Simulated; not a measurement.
A structure of Sc 2H with hex-I2 stacking, 14 layers off equilibrium:

```xyz
14
Lattice="3.3186 0.0000 0.0000 -1.6593 2.8740 0.0000 0.0000 0.0000 36.3027" Properties=species:S:1:pos:R:3 pbc="T T T"
Sc     0.0000     0.0000     0.0000
Sc     0.0000     1.9160     2.5930
Sc     0.0000     0.0000     5.1861
Sc     0.0000     1.9160     7.7791
Sc     0.0000     0.0000    10.3722
Sc     0.0000     1.9160    12.9653
Sc     0.0000     3.8319    15.5583
Sc     0.0000     0.0000    18.1514
Sc     0.0000     3.8319    20.7444
Sc     0.0000     0.0000    23.3375
Sc     0.0000     3.8319    25.9305
Sc     0.0000     0.0000    28.5236
Sc     0.0000     3.8319    31.1166
Sc     0.0000     1.9160    33.7097
```

Calculation: PBE (plane waves to 420 eV, PAW). No spin–orbit coupling. Its k-point mesh 27×27×3, Fermi–Dirac width 0.1 eV.

Task: What forces act on the atoms (eV/Å, in the order given), and what is the pressure?

Result: 
| atom | Fx | Fy | Fz |
|---|---|---|---|
| Sc1 | 0.000 | 0.000 | 0.080 |
| Sc2 | 0.000 | 0.000 | -0.024 |
| Sc3 | 0.000 | 0.000 | 0.000 |
| Sc4 | 0.000 | 0.000 | 0.024 |
| Sc5 | 0.000 | 0.000 | -0.080 |
| Sc6 | 0.000 | 0.000 | -0.090 |
| Sc7 | 0.000 | 0.000 | 0.090 |
| Sc8 | 0.000 | 0.000 | 0.080 |
| Sc9 | 0.000 | 0.000 | -0.024 |
| Sc10 | 0.000 | 0.000 | 0.000 |
| Sc11 | 0.000 | 0.000 | 0.024 |
| Sc12 | 0.000 | 0.000 | -0.080 |
| Sc13 | 0.000 | 0.000 | -0.090 |
| Sc14 | 0.000 | 0.000 | 0.090 |

Pressure: 0.00 GPa.
